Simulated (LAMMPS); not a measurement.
Molecular dynamics of a melt made from Ni (fcc), 108 atoms, at 1900 K and 0 GPa, brought to that temperature within a few picoseconds.

Method: classical MD, pair style eam/alloy, file CuNi.eam.alloy (LAMMPS).

```yaml
state_found: liquid
density: 7.641 ± 0.003 g/cm³
volume_per_atom: 12.759 ± 0.006 Å³
enthalpy_per_atom: -3.748 ± 0.001 eV
first peak of g(r): 2.44 Å, height 2.6
coordination_number: 12.9 (counted to 3.42 Å)
most common Ni-Ni-Ni angle: in the 3° bin centred on 55.5° (mean of all 96°)
self-diffusion coefficient of Ni (not corrected for cell size; error set to 5 % at least): (5.0 ± 0.2) × 10^-5 cm²/s
mean_frequency_of_the_velocity_spectrum: 4.9 THz
cost: roughly 60 core-seconds
```

Potential: file CuNi.eam.alloy of the LAMMPS distribution; its header cites Onat and Durukanoglu, J Phys Cond Matt, 26, 035404 (2014).

States go by the mean squared displacement: a species diffuses where it passes 1.5 Å², still rises and gives D over 1e-6 cm²/s; a crystal has left its structure where atoms lie 0.35 Å off their sites on average or a cubic box changes its shape by 3 %.

Errors shown are sampling errors alone.

| angle (°) | probability per degree, Ni-Ni-Ni |
|---|---|
| 34.50 | 0.0000 |
| 37.50 | 0.0004 |
| 40.50 | 0.0021 |
| 43.50 | 0.0053 |
| 46.50 | 0.0089 |
| 49.50 | 0.0120 |
| 52.50 | 0.0137 |
| 55.50 | 0.0140 |
| 58.50 | 0.0137 |
| 61.50 | 0.0118 |
| 64.50 | 0.0103 |
| 67.50 | 0.0088 |
| 70.50 | 0.0077 |
| 73.50 | 0.0071 |
| 76.50 | 0.0066 |
| 79.50 | 0.0065 |
| 82.50 | 0.0067 |
| 85.50 | 0.0071 |
| 88.50 | 0.0078 |
| 91.50 | 0.0081 |
| 94.50 | 0.0089 |
| 97.50 | 0.0095 |
| 100.5 | 0.0100 |
| 103.5 | 0.0102 |
| 106.5 | 0.0103 |
| 109.5 | 0.0102 |
| 112.5 | 0.0097 |
| 115.5 | 0.0091 |
| 118.5 | 0.0089 |
| 121.5 | 0.0084 |
| 124.5 | 0.0077 |
| 127.5 | 0.0075 |
| 130.5 | 0.0067 |
| 133.5 | 0.0063 |
| 136.5 | 0.0059 |
| 139.5 | 0.0057 |
| 142.5 | 0.0052 |
| 145.5 | 0.0051 |
| 148.5 | 0.0047 |
| 151.5 | 0.0043 |
| 154.5 | 0.0040 |
| 157.5 | 0.0036 |
| 160.5 | 0.0033 |
| 163.5 | 0.0028 |
| 166.5 | 0.0023 |
| 169.5 | 0.0018 |
| 172.5 | 0.0013 |
| 175.5 | 0.0008 |
| 178.5 | 0.0003 |
